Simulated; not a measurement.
Start of a relaxation of BeTe/MgS zinc blende (001) superlattice Be6Mg6S5Te7 on BeTe, with like interfaces (MgS held in this type, which need not be the stable form):

```xyz
24
Lattice="4.0051 0.0000 0.0000 0.0000 4.0051 0.0000 0.0000 0.0000 34.1662" Properties=species:S:1:pos:R:3 pbc="T T T"
Be     0.0000     0.0000     1.4158
Te     2.0026     0.0000     2.8316
Be     2.0026     2.0026     4.2474
Te     0.0000     2.0026     5.6632
Be     0.0000     0.0000     7.0790
Te     2.0026     0.0000     8.4948
Be     2.0026     2.0026     9.9106
Te     0.0000     2.0026    11.3264
Be     0.0000     0.0000    12.7422
Te     2.0026     0.0000    14.1580
Be     2.0026     2.0026    15.5738
Te     0.0000     2.0026    16.9896
Mg     0.0000     0.0000    18.4139
S      2.0026     0.0000    19.8467
Mg     2.0026     2.0026    21.2795
S      0.0000     2.0026    22.7123
Mg     0.0000     0.0000    24.1451
S      2.0026     0.0000    25.5779
Mg     2.0026     2.0026    27.0107
S      0.0000     2.0026    28.4435
Mg     0.0000     0.0000    29.8763
S      2.0026     0.0000    31.3091
Mg     2.0026     2.0026    32.7419
Te     0.0000     2.0026     0.0000
```

All values below come from PBE (plane waves to 420 eV, PAW). No spin–orbit coupling. Its k-point mesh 6×6×1, Fermi–Dirac width 0.01 eV.

Held fixed: cell quantities a, b, angles; free forces relaxed under 0.02 eV/Å.

### Question
What does it relax into, and how much energy is released?

### Answer
The energy falls by 1.254 eV, and the end has space group P-4m2, which the start had and the run cannot lower.

```xyz
24
Lattice="4.0051 0.0000 0.0000 0.0000 4.0051 0.0000 0.0000 0.0000 35.1047" Properties=species:S:1:pos:R:3 pbc="T T T"
Be     0.0000     0.0000     1.6494
Te     2.0026     0.0000     3.0693
Be     2.0026     2.0026     4.4855
Te     0.0000     2.0026     5.9000
Be     0.0000     0.0000     7.3142
Te     2.0026     0.0000     8.7281
Be     2.0026     2.0026    10.1421
Te     0.0000     2.0026    11.5562
Be     0.0000     0.0000    12.9707
Te     2.0026     0.0000    14.3869
Be     2.0026     2.0026    15.8068
Te     0.0000     2.0026    17.2017
Mg     0.0000     0.0000    19.0867
S      2.0026     0.0000    20.5356
Mg     2.0026     2.0026    21.9740
S      0.0000     2.0026    23.4093
Mg     0.0000     0.0000    24.8448
S      2.0026     0.0000    26.2805
Mg     2.0026     2.0026    27.7161
S      0.0000     2.0026    29.1517
Mg     0.0000     0.0000    30.5870
S      2.0026     0.0000    32.0253
Mg     2.0026     2.0026    33.4743
Te     0.0000     2.0026     0.2545
```
